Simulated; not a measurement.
**(CdTe)8/(HgTe)10 zinc blende (001) superlattice on InSb**

A (001) superlattice of 8 double layers of CdTe and 10 of HgTe (both in the zinc blende type), in-plane lattice that of InSb; the cell holds Cd8Te18Hg10.

These are PBE (plane waves to 420 eV, PAW) values and carry that method's errors. No spin–orbit coupling; with elements this heavy it can move edges by tenths of an eV. Its k-point mesh 7×7×1, Fermi–Dirac width 0.01 eV.

- period = 59.60 Å
- in-plane lattice vector = 4.696 Å
- strain of bulk CdTe held on this lattice, in plane and along the normal = +0.37 %, then -0.44 %
- PBE gap of the superlattice over the mesh and listed points off it = under 0.05 eV: HgTe is itself a semimetal, and the levels that touch at Γ are a degenerate pair, which spin–orbit coupling (left out here) can split

```xyz
36
Lattice="4.6965 0.0000 0.0000 0.0000 4.6965 0.0000 0.0000 0.0000 59.6016" Properties=species:S:1:pos:R:3 pbc="T T T"
Cd     0.0000     0.0000     0.0041
Te     2.3482     0.0000     1.6490
Cd     2.3482     2.3482     3.2972
Te     0.0000     2.3482     4.9412
Cd     0.0000     0.0000     6.5876
Te     2.3482     0.0000     8.2322
Cd     2.3482     2.3482     9.8781
Te     0.0000     2.3482    11.5234
Cd     0.0000     0.0000    13.1687
Te     2.3482     0.0000    14.8145
Cd     2.3482     2.3482    16.4591
Te     0.0000     2.3482    18.1055
Cd     0.0000     0.0000    19.7495
Te     2.3482     0.0000    21.3977
Cd     2.3482     2.3482    23.0426
Te     0.0000     2.3482    24.6872
Hg     0.0000     0.0000    26.3542
Te     2.3482     0.0000    28.0189
Hg     2.3482     2.3482    29.6772
Te     0.0000     2.3482    31.3450
Hg     0.0000     0.0000    33.0048
Te     2.3482     0.0000    34.6719
Hg     2.3482     2.3482    36.3326
Te     0.0000     2.3482    37.9982
Hg     0.0000     0.0000    39.6603
Te     2.3482     0.0000    41.3242
Hg     2.3482     2.3482    42.9881
Te     0.0000     2.3482    44.6502
Hg     0.0000     0.0000    46.3158
Te     2.3482     0.0000    47.9765
Hg     2.3482     2.3482    49.6436
Te     0.0000     2.3482    51.3034
Hg     0.0000     0.0000    52.9712
Te     2.3482     0.0000    54.6295
Hg     2.3482     2.3482    56.2942
Te     0.0000     2.3482    57.9612
```
